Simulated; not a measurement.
## fcc Pd (1 1 1) on Ge0.875Sn0.125, ordered (1 1 1) (film strained to the substrate, started from cuts of the bulks and a machine-learned relaxation; slabs Sn4Ge28 and Pd36, which can lie off the formulas)

A periodic stack without vacuum, fcc Pd (1 1 1) on Ge0.875Sn0.125, ordered (1 1 1) (film strained to the substrate, started from cuts of the bulks and a machine-learned relaxation; slabs Sn4Ge28 and Pd36, which can lie off the formulas): substrate slab Sn4Ge28, film Pd36, surface cells [[0, -1], [1, -1]] and [[0, -3], [3, -3]], film strained by -0.6 and -0.6 %, outermost planes Ge/GeSn and Pd/Pd as cut, which need not be the usual terminations and can put a slab off its formula.

The start was prepared with a machine-learned potential, and the result is one local minimum, with the in-plane cell held and forces under 0.04 eV/Å; the film can end far from its bulk form.

All values below come from PBE (plane waves to 420 eV, PAW). No spin–orbit coupling; the runs are not spin-polarised. Its k-point mesh 4×4×1, Fermi–Dirac width 0.05 eV.

- interface area = 59.9 Å²
- period = 21.49 Å
- heights between the nearest atoms of the two slabs at the two interfaces = 1.54 and 1.63 Å
- Ge–Pd contacts across the interfaces within 1.22 times the sum of covalent radii = 31, mean 2.57 Å
- Pd–Sn contacts across the interfaces within 1.22 times the sum of covalent radii = 6, mean 2.77 Å

```xyz
68
Lattice="8.3158 0.0064 0.2430 4.1599 7.2031 -0.1388 2.0037 -0.7810 21.6021" Properties=species:S:1:pos:R:3 pbc="T T T"
Sn     6.3291     4.6060     1.3720
Ge     4.1628     6.6265     1.9168
Ge    10.5904     5.2557     1.1572
Ge     4.7352     1.9072     1.1920
Ge     8.5427     6.6174     1.8979
Ge     2.1657     2.8223     1.7744
Ge     7.9485     1.8762     1.2901
Ge     6.3520     7.5308     0.7884
Sn     2.1090     0.6070     5.3598
Ge     8.2041     4.0991     5.0418
Ge     6.2885     2.8835     3.8206
Ge     4.1011     6.5061     4.4332
Ge     4.3136     4.0706     4.9874
Ge     6.2393     0.7247     5.3103
Ge     8.4507     6.5170     4.4368
Ge     2.1177     3.0564     4.3136
Sn    10.3867     5.5553     7.8857
Ge     4.0755     2.0247     9.0033
Ge     2.0836     0.7223     8.0725
Ge     8.1427     4.1768     7.5510
Ge     8.2576     1.9805     8.8151
Ge     6.1860     5.4489     8.5270
Ge     4.2985     4.1089     7.5176
Ge     6.1274     0.9958     7.8774
Sn     8.2952     3.1652    11.3866
Ge    11.7631     6.4679    11.8464
Ge    10.2020     4.9937    10.4706
Ge     5.8208     1.6373    11.7578
Ge     8.4383     6.4153    11.7275
Ge    11.7830     3.3093    11.7060
Ge    10.1042     0.4692    11.9019
Ge     5.7700     4.7749    11.0231
Pd     8.6211     4.8697    13.6665
Pd     5.8715     4.9107    13.5239
Pd    11.4136     4.8911    13.7673
Pd     5.8571     0.0755    13.7957
Pd     3.0769     0.1155    13.8241
Pd     8.6502     0.1399    14.0174
Pd     7.2280     2.4830    13.7531
Pd     4.4586     2.5018    13.6536
Pd    10.0251     2.4823    13.4835
Pd    11.3216     3.3647    16.1321
Pd     8.5827     3.3508    16.0471
Pd     5.7786     3.3738    15.9825
Pd    12.7187     5.7548    16.1528
Pd     9.9525     5.7600    16.0276
Pd     7.1709     5.7482    15.9555
Pd     9.9480     0.9972    16.2600
Pd     7.1667     0.9764    16.1916
Pd     4.4125     0.9792    16.0697
Pd     5.7222     1.8779    18.3818
Pd    11.2669     1.8804    18.5489
Pd     8.4941     1.8558    18.5178
Pd     7.0990     4.2282    18.2961
Pd    12.6486     4.2513    18.5435
Pd     9.8972     4.2353    18.4023
Pd     8.4980     6.6494    18.2125
Pd    14.0225     6.6499    18.4477
Pd    11.2848     6.6440    18.3779
Pd     8.4153     0.3417    20.9925
Pd     5.6552     0.3314    20.6404
Pd     2.8782     0.3368    20.5651
Pd     9.8141     2.7421    20.9188
Pd     7.0226     2.7435    20.8223
Pd     4.2636     2.7068    20.7372
Pd    11.1478     5.1648    20.8516
Pd     8.4267     5.1155    20.5293
Pd     5.6891     5.1634    20.6189
```
